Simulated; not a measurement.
The parent structure is MgI₂ in the CdI2 type structure (space group P-3m1, No. 164; a = 4.1244 Å, c = 6.8311 Å; layered, stacked along the Cartesian z axis).

Structures relaxed with PBE-D3(BJ) (PAW; 420 eV plane waves; no spin-orbit coupling).

Base:

Simulated powder pattern, Cu Kα1, λ = 1.54056 Å (kinematic, ideal powder, no thermal factors, no anomalous dispersion; the 10 strongest lines at most, above 2 %, up to 2θ = 90°):

| 2θ (°) | I/Imax (%) | hkl |
|---|---|---|
| 24.91 | 14 | (100) |
| 26.07 | 21 | (002) |
| 28.17 | 100 | (011) |
| 36.36 | 24 | (012) |
| 43.87 | 24 | (110) |
| 47.30 | 24 | (103) |
| 51.74 | 19 | (112) |
| 52.95 | 17 | (201) |
| 71.13 | 14 | (121) |
| 71.69 | 11 | (114) |

After one change:

Simulated powder pattern, Cu Kα1, λ = 1.54056 Å (kinematic, ideal powder, no thermal factors, no anomalous dispersion; the 10 strongest lines at most, above 2 %, up to 2θ = 90°):

| 2θ (°) | I/Imax (%) |
|---|---|
| 25.16 | 14 |
| 26.34 | 22 |
| 28.46 | 100 |
| 36.74 | 24 |
| 44.33 | 23 |
| 47.81 | 24 |
| 52.30 | 19 |
| 53.53 | 17 |
| 71.96 | 14 |
| 72.53 | 11 |

Task: Which change produced these results?
A) isotropic strain −3.00 %
B) isotropic strain +0.50 %
C) isotropic strain −1.00 %
D) isotropic strain +2.00 %

Result: C, isotropic strain −1.00 %. Its volume per atom is 32.55 Å³ against 33.54 Å³, and its space group is P-3m1 (No. 164).

No phonon test of stability was made.
